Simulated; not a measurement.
# Migration barriers: interstitial Na in wurtzite BeO, charge state +1

Defect: interstitial Na in wurtzite BeO, charge state +1. Method: PBE, PAW (plane waves to 420 eV).

72-site cell at the relaxed PBE lattice, the Γ point alone, smearing 0.01 eV, spin-restricted, no finite-size correction. No zero-point or tunnelling terms. The charge state is imposed; whether it is stable for some Fermi level was not computed. Sites that were not tried may lie lower.

Barriers: single points on a 2×2×2 k-point mesh shifted by half a step along c at the bands' geometries (they differ from the bands' own by up to 0.10 eV, and are uncertain by about as much).

```tsv
Route	Start site over the lowest site run (eV)	Hop (Å)	Forward barrier (eV)	Backward barrier (eV)	Neighbours at the start	Neighbours at the saddle	Saddle order	Forward, on the band's own sampling (eV)
Na moves alone to an equivalent site nearby (a local rearrangement)	0.00	1.93	0.52	0.52	Be at 2.08, 2 Be at 2.14, 2 Be at 2.24; O at 1.91, 2 O at 2.02, 2 O at 2.07, O at 2.37 Å	Be at 1.87, Be at 2.31; O at 1.82, O at 2.02, 2 O at 2.14 Å	inconclusive, on a symmetry element	0.50
several atoms move together, Na the farthest	0.00	2.25	2.34	2.34	Be at 2.08, 2 Be at 2.14, 2 Be at 2.24; O at 1.91, 2 O at 2.02, 2 O at 2.07, O at 2.37 Å	3 Be at 2.13, 2 Be at 2.39, Be at 2.40; 3 O at 1.87 Å	first order	2.44
```

Paths come from nudged elastic bands with a climbing image. Of the routes that converged and passed our checks, the lowest saddle point lies 0.52 eV above the lowest of the sites run (Na moves alone to an equivalent site nearby, a local rearrangement); other sites, such as split forms, and other routes may lie lower. A band can be held on a symmetry element, so unchecked saddle points there may be too high. 1 more band(s) gave no usable saddle point.
